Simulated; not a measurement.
Consider Ag in the fcc (Cu type) structure (space group Fm-3m, No. 225; relaxed with 0.1 eV smearing).

```yaml
crystal:
  lattice:
    - [0.00000, 2.07447, 2.07447]
    - [2.07447, 0.00000, 2.07447]
    - [2.07447, 2.07447, 0.00000]
  atoms:
    - { symbol: Ag, position: [0.00000, 0.00000, 0.00000] }
```

Cartesian axes are those of the cell as printed.

Calculations: PBE, PAW, 420 eV (no spin-orbit coupling), earlier PAW set.

Modification: tensor shear ε_yz = −2.25 % (engineering shear γ = -0.0450), atoms relaxed at fixed cell.

**Question.** Predict the stress tensor and what it implies for the stiffness.

**Answer.** Stress of the strained cell less that of the base (GPa, compression positive):
```
    0.0     0.0     0.0
    0.0     0.3     1.8
    0.0     1.8     0.3
```

Then −Δσ/γ with γ = 2ε = -0.0450 gives secant stiffness values (nonlinear terms included at this strain): C44 ≈ 41 GPa.

As a check, the harmonic strain energy −½ V₀ Δσ:ε is 4.6 meV/atom; the computed energy rise is 4.5 meV/atom.

Stability against distortions was not tested.
